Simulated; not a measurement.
A periodic model of liquid or glassy (it is in mid-quench) Nb$_{16}$O$_{42}$Ti: The frame is taken from the quench, at a set temperature of 1667 K (mean kinetic temperature of the ramp that ends there 1869 K), run with the CHGNet potential and a short-range wall. O atoms were pushed apart under 1.9 Å during the dynamics, to hinder bonds among them. The volume is set by the preparation, not predicted. It is a model cell: composition and starting density were chosen by hand, and all elements were melted together. The stretch lasted under a few ps.

```yaml
crystal:
  lattice:
    - [9.50828, 0.00000, 0.00000]
    - [0.00000, 9.50828, 0.00000]
    - [0.00000, 0.00000, 9.50828]
  atoms:
    - { symbol: Nb, position: [0.65149, 0.04637, 0.48719] }
    - { symbol: Nb, position: [0.89898, 0.16325, 0.95296] }
    - { symbol: Nb, position: [0.98129, 0.61674, 0.31185] }
    - { symbol: Nb, position: [0.30381, 0.04851, 0.10651] }
    - { symbol: Nb, position: [0.55818, 0.31473, 0.08946] }
    - { symbol: Nb, position: [0.30150, 0.83701, 0.36969] }
    - { symbol: Nb, position: [0.59678, 0.64809, 0.53218] }
    - { symbol: Nb, position: [0.89686, 0.38204, 0.64280] }
    - { symbol: Nb, position: [0.94143, 0.52216, 0.01396] }
    - { symbol: Nb, position: [0.08800, 0.28585, 0.32841] }
    - { symbol: Nb, position: [0.31505, 0.43926, 0.74064] }
    - { symbol: Nb, position: [0.76776, 0.84987, 0.17891] }
    - { symbol: Nb, position: [0.20590, 0.77928, 0.86289] }
    - { symbol: Nb, position: [0.90412, 0.84410, 0.65787] }
    - { symbol: Nb, position: [0.58926, 0.65513, 0.92074] }
    - { symbol: Nb, position: [0.14305, 0.07863, 0.63279] }
    - { symbol: O, position: [0.01999, 0.33039, 0.98432] }
    - { symbol: O, position: [0.02547, 0.19611, 0.51191] }
    - { symbol: O, position: [0.11621, 0.88396, 0.71646] }
    - { symbol: O, position: [0.39550, 0.76442, 0.93242] }
    - { symbol: O, position: [0.56245, 0.65097, 0.72671] }
    - { symbol: O, position: [0.28792, 0.34462, 0.35429] }
    - { symbol: O, position: [0.05474, 0.67874, 0.97127] }
    - { symbol: O, position: [0.42150, 0.79344, 0.52796] }
    - { symbol: O, position: [0.33274, 0.41008, 0.91735] }
    - { symbol: O, position: [0.22342, 0.87783, 0.16767] }
    - { symbol: O, position: [0.95453, 0.81264, 0.21555] }
    - { symbol: O, position: [0.85307, 0.97796, 0.00186] }
    - { symbol: O, position: [0.64955, 0.81296, 0.00814] }
    - { symbol: O, position: [0.86070, 0.74905, 0.81864] }
    - { symbol: O, position: [0.27620, 0.63471, 0.73253] }
    - { symbol: O, position: [0.50422, 0.52538, 0.04125] }
    - { symbol: O, position: [0.69975, 0.21714, 0.53044] }
    - { symbol: O, position: [0.74707, 0.52489, 0.60455] }
    - { symbol: O, position: [0.25365, 0.98235, 0.93181] }
    - { symbol: O, position: [0.44953, 0.98348, 0.25525] }
    - { symbol: O, position: [0.83661, 0.57417, 0.17420] }
    - { symbol: O, position: [0.07229, 0.43491, 0.71617] }
    - { symbol: O, position: [0.08031, 0.45357, 0.17941] }
    - { symbol: O, position: [0.96569, 0.11169, 0.74599] }
    - { symbol: O, position: [0.54473, 0.24782, 0.26598] }
    - { symbol: O, position: [0.70765, 0.70861, 0.35757] }
    - { symbol: O, position: [0.45890, 0.10100, 0.48886] }
    - { symbol: O, position: [0.93944, 0.47817, 0.43212] }
    - { symbol: O, position: [0.47923, 0.40832, 0.62433] }
    - { symbol: O, position: [0.45448, 0.16814, 0.01379] }
    - { symbol: O, position: [0.17999, 0.67321, 0.35642] }
    - { symbol: O, position: [0.18953, 0.19225, 0.19674] }
    - { symbol: O, position: [0.18082, 0.96136, 0.46482] }
    - { symbol: O, position: [0.69786, 0.90613, 0.61747] }
    - { symbol: O, position: [0.92071, 0.75614, 0.49821] }
    - { symbol: O, position: [0.75041, 0.51751, 0.91998] }
    - { symbol: O, position: [0.70106, 0.98134, 0.31373] }
    - { symbol: O, position: [0.51777, 0.50791, 0.42110] }
    - { symbol: O, position: [0.27422, 0.23150, 0.62491] }
    - { symbol: O, position: [0.94651, 0.16967, 0.22489] }
    - { symbol: O, position: [0.73135, 0.23878, 0.04625] }
    - { symbol: O, position: [0.80656, 0.30715, 0.81324] }
    - { symbol: Ti, position: [0.45429, 0.28864, 0.43934] }
```

Method: PBE, scalar-relativistic without spin-orbit coupling (plane waves to 420 eV, PAW). Sampling: the zone centre alone; Fermi-Dirac width 0.1 eV; no spin polarisation.

Question: What static pressure (without the ions' kinetic part) does the frame have on this sampling and cutoff?

Answer: -3.26 GPa

Question: Give the forces on the atoms.

Answer: 
```csv
atom,Fx,Fy,Fz
Nb1,-3.26,-0.20,0.61
Nb2,-0.70,1.85,0.66
Nb3,1.83,1.53,0.87
Nb4,1.24,-0.32,2.94
Nb5,-0.88,0.35,-1.83
Nb6,0.31,0.85,-0.60
Nb7,-0.28,-2.54,-4.55
Nb8,-2.27,-0.10,1.57
Nb9,-0.24,-2.71,-2.00
Nb10,-3.36,-0.08,-3.18
Nb11,-1.01,-1.41,-3.25
Nb12,0.56,-0.33,1.25
Nb13,3.94,-1.99,2.70
Nb14,-2.27,0.95,4.14
Nb15,-0.66,-1.58,-0.14
Nb16,0.60,3.68,-1.19
O17,-1.38,-0.58,-1.02
O18,-0.28,0.81,-0.19
O19,-0.68,-0.13,-0.61
O20,-1.89,-0.49,-0.61
O21,-0.54,0.79,1.80
O22,0.43,-0.34,2.07
O23,1.67,-0.14,-0.31
O24,0.52,-0.49,-2.39
O25,-0.08,-1.02,0.21
O26,0.12,-0.40,1.20
O27,-1.33,0.02,0.15
O28,0.24,0.90,0.85
O29,1.39,1.10,2.50
O30,0.66,0.79,-3.44
O31,-1.48,1.39,0.49
O32,1.39,-1.35,1.47
O33,2.20,2.11,0.34
O34,2.57,-1.32,0.41
O35,-1.53,0.08,-2.64
O36,-3.13,-1.44,-0.81
O37,-0.15,0.13,-0.76
O38,-1.62,-0.33,-0.92
O39,-1.66,2.27,2.43
O40,1.29,-1.43,0.43
O41,0.47,1.02,0.66
O42,-0.33,1.33,-0.66
O43,0.54,-0.51,0.51
O44,0.81,-2.37,1.09
O45,-2.05,-1.53,2.07
O46,0.33,0.65,0.18
O47,-0.27,0.56,0.01
O48,2.87,-3.17,-2.80
O49,-0.10,0.81,0.64
O50,1.87,-0.37,0.66
O51,1.39,-1.38,-0.86
O52,1.62,1.26,1.41
O53,2.02,-0.30,-2.74
O54,0.83,1.60,-0.48
O55,-1.51,-1.67,1.88
O56,1.23,2.33,1.15
O57,0.17,0.14,0.13
O58,1.41,-0.63,-3.05
Ti59,-1.54,3.31,1.55
```
(forces in eV/Å)
